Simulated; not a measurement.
Partial pair distribution functions of a relaxed model of amorphous In$_{16}$Sb$_{4}$O$_{34}$, broadened by 0.06 Å; density 6.33 g/cm³. The numbers are results of PBE, scalar-relativistic without spin-orbit coupling (plane waves to 420 eV, PAW), not measurements. With In(III), Sb(V) and O(−II) the formal charges balance.

A CHGNet melt-quench gave the starting glass, which DFT then relaxed. O atoms were pushed apart under 1.9 Å during the dynamics, to hinder bonds among them. The hot cell started wider than the set density and was brought back towards it in steps. It is the lowest in DFT energy of 2 quenches. It is a model cell: composition and starting density were chosen by hand, and all elements were melted together. No dispersion term was used. Its density started from a set value of 6.16 and ended at 6.33 g/cm³. Cooling (nominally 230 K/ps over its main leg) ran many orders faster than in experiment, which tends to leave more defects and strain. Values belong to this one cell and scatter from quench to quench. The volume was free in the relaxation, at fixed shape. Stress components on the final sampling reach 2.6 GPa. On a 2×2×2 Γ-centred mesh force components of up to 0.18 eV/Å stay, since the relaxation ran on the zone centre alone.

```csv
r (Å),g In-O,g Sb-O,g In-In,g O-O
1.75,0.00,0.01,0.00,0.00
1.85,0.00,1.00,0.00,0.00
1.95,0.27,9.52,0.00,0.00
2.05,3.30,12.04,0.00,0.00
2.15,7.06,3.16,0.00,0.00
2.25,5.66,0.17,0.00,0.00
2.35,2.48,0.00,0.00,0.01
2.45,0.80,0.00,0.00,0.26
2.55,0.27,0.00,0.00,1.02
2.65,0.26,0.00,0.00,1.86
2.75,0.13,0.00,0.00,2.47
2.85,0.19,0.00,0.00,2.39
2.95,0.36,0.00,0.01,2.42
3.05,0.16,0.08,0.20,2.16
3.15,0.29,0.30,0.93,1.55
3.25,0.35,0.07,1.89,1.07
3.35,0.36,0.01,2.65,0.93
3.45,0.53,0.15,3.04,0.66
3.55,0.75,0.19,2.01,0.75
3.65,0.83,0.30,1.92,0.76
3.75,0.85,1.18,1.81,0.83
3.85,0.99,1.17,1.78,1.09
3.95,1.07,0.88,1.91,1.15
4.05,1.09,0.80,2.02,1.23
4.15,1.10,1.58,1.11,0.88
4.25,1.01,1.79,0.79,0.66
4.35,0.95,1.39,0.79,0.77
4.45,1.11,1.79,0.75,0.64
4.55,1.20,1.62,0.69,0.53
```

Within 2.76 Å each In has 5.62 O neighbours on average.
